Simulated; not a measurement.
Rutile NiF2 was calculated with PBEsol (plane waves, PAW).

Run with plane-wave cutoff 520 eV, 8×8×12 k mesh (along the axes of the cell as run), Fermi–Dirac smearing 0.01 eV, spin-polarised with parallel moments, scalar-relativistic PAW data made under PBE.

Energies at three volumes about the minimum:

```json
[
 {"V (Å³/atom)": "10.728", "E − E_lowest (meV/atom)": "1.74"},
 {"V (Å³/atom)": "10.947", "E − E_lowest (meV/atom)": "0.00"},
 {"V (Å³/atom)": "11.165", "E − E_lowest (meV/atom)": "1.61"}
]
```

Fit a parabola by hand: where is the minimum, and what is the bulk modulus?

Slopes: (0.00 − 1.74)/(10.947 − 10.728) = -7.945 and (1.61 − 0.00)/(11.165 − 10.947) = 7.385 meV/Å³. Curvature E″ = 2 × (7.385 − (-7.945))/(11.165 − 10.728) = 70.160 meV/Å⁶. From the middle of the first interval, the slope vanishes at V0 = 10.8375 − (-7.945)/70.160 = 10.951 Å³/atom. B = V0 E″ = 10.951 × 70.160 meV/Å³ × 0.1602 GPa per meV/Å³ = 123 GPa. The full Birch–Murnaghan fit to all volumes gives V0 = 10.947 Å³/atom and B0 = 122 GPa.

Shape and atoms are relaxed at each volume.

Note: the magnetic order was assumed, not searched for or taken from measurement; without U or exact exchange, gaps and moments of open d shells tend to come out too small; the bulk modulus comes from volumes at which shape and atoms were relaxed.
